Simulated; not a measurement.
Consider interstitial Cu in MgS (Fm-3m), charge state +1. All values below come from PBE, PAW (plane waves to 420 eV).

Cell of 64 host sites held at the relaxed PBE lattice; the Γ point alone; Fermi-Dirac width 0.01 eV, spin-restricted; finite-size errors left in. Energies are static. The charge state is imposed; whether it is stable for some Fermi level was not computed. Sites that were not tried may lie lower.

Barriers: single points on a 2×2×2 k-point mesh shifted by half a step at the bands' geometries.

The step: a direct jump of one Cu atom; the atom moves 2.61 Å along (0.50, 0.00, 0.00) of the unit cell; the moving atom starts with neighbours 4 Mg at 2.57; 4 S at 2.30 Å and ends with 4 Mg at 2.57; 4 S at 2.30 Å.

Question: What is the computed migration barrier of this step (PBE, PAW)?

Answer: 1.14 eV, the same both ways. At the saddle the moving atom has neighbours 2 Mg at 2.42; 2 S at 2.10 Å. The program found a first-order saddle point.
